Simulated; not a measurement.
Consider a 16-atom cell of (Zn,Cd)Se started in the zinc blende structure, site fractions Zn 0.500, Cd 0.500, short-range order -0.17 in the first shell of the mixed sites (0 is random, a negative value favours unlike neighbours), space group Ima2 at the end, an ordered arrangement that its symmetry holds. Its start:

```yaml
crystal:
  lattice:
    - [0.00000, 5.97919, 5.97919]
    - [5.97829, -0.00044, 5.97962]
    - [5.97829, 5.97962, -0.00044]
  atoms:
    - { symbol: Cd, position: [0.00241, 0.99759, 0.99759] }
    - { symbol: Cd, position: [0.99977, 0.99594, 0.50451] }
    - { symbol: Zn, position: [0.99959, 0.50120, 0.99962] }
    - { symbol: Zn, position: [0.99981, 0.50019, 0.50019] }
    - { symbol: Cd, position: [0.50241, 0.99759, 0.99759] }
    - { symbol: Zn, position: [0.49959, 0.99962, 0.50120] }
    - { symbol: Cd, position: [0.49977, 0.50451, 0.99594] }
    - { symbol: Zn, position: [0.49981, 0.50019, 0.50019] }
    - { symbol: Se, position: [0.11786, 0.14562, 0.11867] }
    - { symbol: Se, position: [0.13702, 0.13818, 0.61230] }
    - { symbol: Se, position: [0.11250, 0.61230, 0.13818] }
    - { symbol: Se, position: [0.13104, 0.60814, 0.62979] }
    - { symbol: Se, position: [0.61786, 0.11867, 0.14562] }
    - { symbol: Se, position: [0.61250, 0.13818, 0.61230] }
    - { symbol: Se, position: [0.63702, 0.61230, 0.13818] }
    - { symbol: Se, position: [0.63104, 0.62979, 0.60814] }
```

The mixing enthalpy is taken against the end members in the zinc blende type (which need not be the stable form of CdSe), relaxed in the same cell and mesh.

All values below come from PBE (plane waves to 420 eV, PAW). No spin–orbit coupling; PBE gaps are too small against experiment. Its k-point mesh 4×4×4, Fermi–Dirac width 0.01 eV.

| end member | weight | volume per atom (Å³) | PBE gap (eV) |
|---|---|---|---|
| ZnSe | 0.500 | 23.56 | 1.15 |
| CdSe | 0.500 | 29.73 | 0.49 |

**Question.** Predict the alloy's volume, bond lengths, mixing enthalpy and gap.

**Answer.** 
| Quantity | Result |
|---|---|
| volume per atom | 26.54 Å³ |
| Cd–Se bonds | 2.655 Å on average, from 2.638 to 2.676 (16) |
| Se–Zn bonds | 2.516 Å on average, from 2.464 to 2.547 (16) |
| mixing enthalpy per site of the mixed sublattice | 39 meV |
| departure of the mean lattice parameter from Vegard's line | under 0.15 %, inside the noise of the relaxations |
| PBE gap over the mesh and listed points off it | 0.68 eV |
| gap bowing from this cell (PBE) | 0.6 eV |
